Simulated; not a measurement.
A structure of beta tin (1 0 1) on hexagonal La2O3 (1 1 0) (film strained to the substrate, started from cuts of the bulks and a machine-learned relaxation; slabs La14O21 and Sn16, which can lie off the formulas) off equilibrium:

```xyz
51
Lattice="6.8254 0.0000 0.0658 0.0000 6.1875 0.0274 -1.4396 1.6695 26.9722" Properties=species:S:1:pos:R:3 pbc="T T T"
La     4.2741     1.5893     1.1595
La     6.6738     4.7225     1.2919
O      1.8374     6.1592     1.6068
O      4.1874     4.0636     0.8185
O      6.3575     2.3821     1.3385
La     0.8365     1.5939     3.0323
La     3.1190     4.7338     3.0352
O      5.3180     6.0946     2.7652
O      0.8305     4.0271     3.1622
O      3.1836     2.2829     3.0036
La     4.1502     1.5924     5.1400
La     6.4483     4.6478     5.1708
O      2.0527     6.2651     5.0961
O      4.2193     4.0369     5.0834
O      6.4425     2.1549     5.0936
La     0.7464     1.5340     7.0632
La     3.0399     4.7254     7.0844
O      5.2769     6.2210     6.9758
O      0.7223     3.9951     7.0339
O      3.0375     2.2769     7.0755
La     4.1215     1.6016     9.0406
La     6.4637     4.6343     9.0914
O      1.8609     6.2014     8.8806
O      4.1953     4.0784     9.0472
O      6.3910     2.1602     9.0560
La     0.6954     1.5043    11.1223
La     3.0152     4.6958    11.1435
O      5.2757     6.2084    11.3249
O      0.6702     3.9861    10.9942
O      3.0401     2.2205    10.9937
La     4.1076     1.6015    12.9284
La    -0.4257     4.5693    12.9235
O      1.8564     6.1949    12.5192
O      4.1874     3.9227    12.9648
O     -0.4924     2.2593    12.9440
Sn     5.0713     5.9823    16.3643
Sn     1.6786     2.8007    16.1284
Sn     1.1951     5.8917    16.7531
Sn     4.6123     2.8687    16.7049
Sn     3.4809     5.7576    18.8886
Sn     0.1445     2.7471    18.6696
Sn    -0.4745     5.8301    19.6726
Sn     3.0071     2.6527    19.6550
Sn     1.7620     5.8603    21.6646
Sn    -1.5025     2.6230    21.4673
Sn     4.3237     5.6472    23.1689
Sn     1.2911     2.7407    22.5735
Sn     0.0536     5.3125    24.5607
Sn     3.9627     2.4680    24.3673
Sn     2.5699     6.2566    25.7981
Sn     0.1682     2.1807    25.2725
```

Computed with PBE (plane waves to 420 eV, PAW). Scalar-relativistic, without spin–orbit coupling; the runs are not spin-polarised. Its k-point mesh 4×4×1, Fermi–Dirac width 0.05 eV.

Question: What forces act on the atoms (eV/Å, in the order given), and what is the pressure?

Answer: 
| atom | Fx | Fy | Fz |
|---|---|---|---|
| La1 | -0.008 | 0.029 | 0.070 |
| La2 | 0.038 | -0.170 | 0.215 |
| O3 | 0.010 | -0.097 | -0.206 |
| O4 | 0.089 | -0.069 | -0.062 |
| O5 | 0.000 | 0.151 | -0.216 |
| La6 | -0.001 | -0.085 | 0.447 |
| La7 | -0.052 | 0.061 | 0.396 |
| O8 | 0.131 | 0.049 | -0.082 |
| O9 | -0.016 | -0.050 | -0.227 |
| O10 | 0.091 | 0.048 | -0.280 |
| La11 | 0.024 | 0.019 | 0.254 |
| La12 | 0.111 | -0.038 | 0.264 |
| O13 | -0.072 | 0.016 | -0.111 |
| O14 | -0.084 | -0.026 | -0.166 |
| O15 | 0.023 | 0.065 | -0.125 |
| La16 | 0.010 | -0.098 | 0.022 |
| La17 | 0.020 | 0.083 | 0.088 |
| O18 | 0.015 | -0.009 | 0.028 |
| O19 | 0.001 | 0.007 | -0.113 |
| O20 | 0.024 | -0.006 | -0.136 |
| La21 | -0.002 | 0.003 | -0.013 |
| La22 | -0.045 | 0.015 | -0.056 |
| O23 | 0.008 | -0.005 | -0.086 |
| O24 | 0.008 | -0.037 | -0.011 |
| O25 | -0.005 | 0.046 | 0.006 |
| La26 | 0.034 | -0.089 | -0.225 |
| La27 | -0.017 | 0.091 | -0.198 |
| O28 | -0.015 | -0.004 | -0.053 |
| O29 | -0.032 | -0.060 | 0.125 |
| O30 | 0.023 | 0.051 | 0.091 |
| La31 | 0.017 | 0.020 | -0.126 |
| La32 | -0.019 | -0.061 | -0.141 |
| O33 | 0.013 | 0.007 | 0.108 |
| O34 | 0.054 | -0.097 | 0.302 |
| O35 | -0.061 | 0.090 | 0.298 |
| Sn36 | 0.010 | -0.046 | -0.041 |
| Sn37 | -0.065 | -0.034 | -0.148 |
| Sn38 | 0.058 | 0.020 | 0.117 |
| Sn39 | -0.045 | 0.088 | 0.271 |
| Sn40 | -0.367 | -0.097 | 0.174 |
| Sn41 | -0.299 | -0.038 | 0.264 |
| Sn42 | 0.175 | 0.066 | -0.174 |
| Sn43 | 0.004 | 0.070 | -0.274 |
| Sn44 | -0.231 | -0.116 | 0.263 |
| Sn45 | 0.023 | -0.115 | 0.101 |
| Sn46 | 0.061 | -0.003 | -0.153 |
| Sn47 | 0.325 | 0.094 | -0.292 |
| Sn48 | 0.194 | -0.387 | -0.184 |
| Sn49 | 0.193 | 0.147 | 0.085 |
| Sn50 | -0.202 | 0.199 | -0.348 |
| Sn51 | -0.154 | 0.301 | 0.259 |

Pressure: -0.74 GPa.
